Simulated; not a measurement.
Results of r²SCAN+rVV10 (plane waves, PAW) for chalcopyrite LiInTe2.

Settings: plane-wave cutoff 560 eV, 8×8×8 k mesh, Fermi–Dirac smearing 0.01 eV, scalar-relativistic PAW data made under PBE.

Energies at three volumes about the minimum:

| V (Å³/atom) | E − E_lowest (meV/atom) |
|---|---|
| 32.012 | 1.15 |
| 32.665 | 0.00 |
| 33.318 | 1.11 |

Q: Fit a parabola by hand: where is the minimum, and what is the bulk modulus?

A: Slopes: (0.00 − 1.15)/(32.665 − 32.012) = -1.761 and (1.11 − 0.00)/(33.318 − 32.665) = 1.700 meV/Å³. Curvature E″ = 2 × (1.700 − (-1.761))/(33.318 − 32.012) = 5.300 meV/Å⁶. From the middle of the first interval, the slope vanishes at V0 = 32.3385 − (-1.761)/5.300 = 32.671 Å³/atom. B = V0 E″ = 32.671 × 5.300 meV/Å³ × 0.1602 GPa per meV/Å³ = 27.7 GPa. The full Birch–Murnaghan fit to all volumes gives V0 = 32.659 Å³/atom and B0 = 27.7 GPa.

Shape and atoms are relaxed at each volume.

Measured, for comparison: equilibrium volume per atom 31.88 Å³/atom (temperature not stated, not corrected to a static lattice, from a published cell, temperature and pressure not stated; as tabulated in Ma and Brik (2014), arXiv:1410.7489). Computed less measured: equilibrium volume per atom +2.4 %.
